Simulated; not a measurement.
**GaP, response to strain**

Base system: GaP in the zinc blende structure (space group F-43m, No. 216; a = 5.4386 Å). Axes: x, y, z lie along the cube axes.

Strains are applied to the cell and any free atomic positions relax; under biaxial strain the out-of-plane vector relaxes too.

Method: PBEsol, PAW, cutoff 420 eV, spin-orbit coupling left out.

Candidates:
(a) biaxial strain −2.50 %, plane normal [111], relaxed out of plane
(b) biaxial strain −0.83 %, plane normal [111], relaxed out of plane
(c) biaxial strain +2.08 %, plane normal [111], relaxed out of plane
(d) biaxial strain +0.83 %, plane normal [111], relaxed out of plane
(e) biaxial strain +1.25 %, plane normal [111], relaxed out of plane

**Question.** Order them by out-of-plane strain, highest first.

**Answer.** (a) biaxial strain −2.50 %, plane normal [111], relaxed out of plane (+1.20 %), (b) biaxial strain −0.83 %, plane normal [111], relaxed out of plane (+0.38 %), (d) biaxial strain +0.83 %, plane normal [111], relaxed out of plane (-0.38 %), (e) biaxial strain +1.25 %, plane normal [111], relaxed out of plane (-0.56 %), (c) biaxial strain +2.08 %, plane normal [111], relaxed out of plane (-0.92 %)

Stability against distortions was not tested.
